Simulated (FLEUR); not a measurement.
FLEUR run on CaSiAu (P-6m2, 3 atoms in the cell): self-consistent single point.

Method of the run: FLEUR with PBEsol, all-electron FLAPW (FLEUR), scalar-relativistic valence with spin-orbit coupling in second variation.

```xyz
3
Lattice="4.3276 0.0000 0.0000 -2.1638 3.7478 0.0000 0.0000 0.0000 3.9425" Properties=species:S:1:pos:R:3 pbc="T T T"
Ca     0.0000     0.0000     0.0000
Si     2.1638     1.2493     1.9712
Au     0.0000     2.4985     1.9712
```

Reference input (self-consistent single point, DFT, PBEsol, all-electron FLAPW (FLEUR), scalar-relativistic valence): Kmax = 4.7 1/bohr; GmaxXC = 14.1 1/bohr; xcFunctional = PBEs; jspins = 1; l_soc = F; mode = gauss; fermiSmearingEnergy = 0.00499791 Htr; mesh (inpgen div1-3) = 6 6 6; inpgen gamma flag = true; Gmax = 14.1 1/bohr; numbands = 0; maxIterBroyd = 25. This run's input differs from it in these lines:

```diff
@@ -17,2 +17,3 @@
 &kpt div1=6 div2=6 div3=6 gamma=t /
+&soc 0.0 0.0 /
 &end /
@@ -30,5 +31,5 @@
       <magnetism jspins="1"/>
-      <soc l_soc="F" theta="0.0" phi="0.0" spav="F"/>
+      <soc l_soc="T" theta="0.0" phi="0.0" spav="F"/>
       <expertModes spex="0" secvar="F"/>
-      <geometryOptimization l_f="T" forcealpha="1.0" forcemix="BFGS" epsdisp="0.00001" epsforce="0.00001"/>
+      <geometryOptimization l_f="F" forcealpha="1.0" forcemix="BFGS" epsdisp="0.00001" epsforce="0.00001"/>
       <ldaU l_linMix="F" mixParam="0.05" spinf="1.0"/>
```

Output, abridged:

```
 Iteration:     1   Distance:      16.38326407 me/bohr^3
 Iteration:     2   Distance:      13.31788921 me/bohr^3
 Iteration:     3   Distance:       5.39805536 me/bohr^3
 Iteration:     4   Distance:       5.24419268 me/bohr^3
 Iteration:     5   Distance:       1.74741490 me/bohr^3
   [... 8 lines left out ...]
 Iteration:    14   Distance:       0.00040027 me/bohr^3
 Iteration:    15   Distance:       0.00005463 me/bohr^3
 Iteration:    16   Distance:       0.00003822 me/bohr^3
 Iteration:    17   Distance:       0.00000807 me/bohr^3
 Run finished successfully
 Stop message:
   all done

[file out, last iteration]
             iter=     17
[...]
          total density-effective poten   -3.5117697676E+04
          total charge density-energy d   -4.1583123141E+02
 Updated energy parameters for spin:           1
[...]
 fermi energy and band-weighting factors:
   [... 9 lines left out ...]

[...]
FERMIE:
          first approx. to ef    (T=0)  :   0.343687 htr   (energy of the highest occ. eigenvalue)
          number of occ. states  (T=0)  :       1726
          first approx. to seigv (T=0)  : -25.877294 htr
          sum of weights of occ. states :  31.009259
          sum of semicore charge        :   0.000000 e
          fermi energy=   0.34042 har   work function=  -9.26337 ev
          number of valence electrons=  62.00000
   [... lines left out ...]
     k-point=   19
     k-point=   20
     k-point=   21
     k-point=   22
     k-point=   23
     k-point=   24
     k-point=   25
     k-point=   26
     k-point=   27
     k-point=   28
     k-point=   29
     k-point=   30
     k-point=   31
     k-point=   32
     k-point=   33
     k-point=   34
     k-point=   35
     k-point=   36
     k-point=   37
     k-point=   38
      0.000 0.000 0.000 0.000 0.000 0.000 0.000 0.000 0.
```

The run converged in 17 iterations. The printed "work function" is only the Fermi energy with its sign reversed: a bulk crystal has no vacuum level to refer it to. The cell holds 31 valence electrons; with spin-orbit coupling the log prints twice that number. 

The starting cell comes from a database of computed structures (which also holds hypothetical and non-ambient phases and stackings), without a prior relaxation at this level. Values depend on the basis (sphere radii, cutoffs, local orbitals), which need not be converged.

These are the values that this program gave, and no reference: the default basis lacks the next d shell.

Cost on one core of a shared machine: roughly 5 min.
